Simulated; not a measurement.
Functionals compared on OH on the 1x1 (0001) surface of hexagonal WC (cut with top plane W), one in a 2x2 cell, started at the site 'bridge W-W (span 2.9 Å)', in the program (plane waves, PAW). The structure was relaxed with PBE; the other rows are single points on it, each with its references at the same level. Cutoff 420 eV (500 eV for r2SCAN).

Set-up: 30 atoms, 8.4 Å thick at the start under the adsorbate (thin: gaps and levels are the slab's own); mesh 6x6x1; 0.1 eV smearing; dipole correction on; 12 atoms held, the rest relaxed; symmetry of the start imposed; no spin, no spin-orbit, no U, no dispersion correction. At the end it is bonded to 3 W. In PBE it is, or lies within 0.03 eV of, the lowest of the starts that converged. These notes are the PBE run's. Adsorption energies are against H2O(g) − ½ H2(g). A negative adsorption energy means that the adsorbate is more stable on the surface than in its reference.

```csv
functional,adsorption energy (eV),work function of the top face (eV),change of the work function (eV),rough cost of the single point
PBE,-1.23,2.88,-2.02,–
RPBE,-0.94,2.77,-2.01,roughly 5 core-minutes
r2SCAN,___,___,___,about 9 core-minutes (a rough figure)
```

Question: What belongs in the gaps?

Answer: 
- r2SCAN, adsorption energy (eV): -1.60
- r2SCAN, work function of the top face (eV): 2.90
- r2SCAN, change of the work function (eV): -2.17

The program is a first-principles code.
